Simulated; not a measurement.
The reference is K in the bcc (W type) structure (space group Im-3m, No. 229; a = 5.212 Å).

Computed with Kohn–Sham DFT with the PBEsol functional, run with PAW and 420 eV plane waves, no spin-orbit coupling.

One change was made to it. Results:

| quantity | base | after |
|---|---|---|
| mixing energy (to 0.01 eV only: unlike meshes or grids) | – | 0.00 eV/atom |
| density | 0.92 g/cm³ | 1.30 g/cm³ |
| deviation of the volume from the linear (Vegard-type) interpolation | – | 0.0 % |
| band gap | zero | zero |

Problem. What was done to the base?
A. x(Cs) = 0.5, 4 atoms, Fd-3m
B. x(Cs) = 0.5, 4 atoms, Imma
C. x(Cs) = 0.25, 4 atoms, P4/mmm (arrangement A)

Solution. C, x(Cs) = 0.25, 4 atoms, P4/mmm (arrangement A). The density tells: it rises with the Cs content, and both cells at x(Cs) = 0.5 are denser. The mixing energy doesn't help, as it is zero to within about 0.01 eV/atom in all three runs.

These are small ordered cells, not random alloys; other orderings at the same x differ. No symmetry-breaking start was tried, so stability is untested.
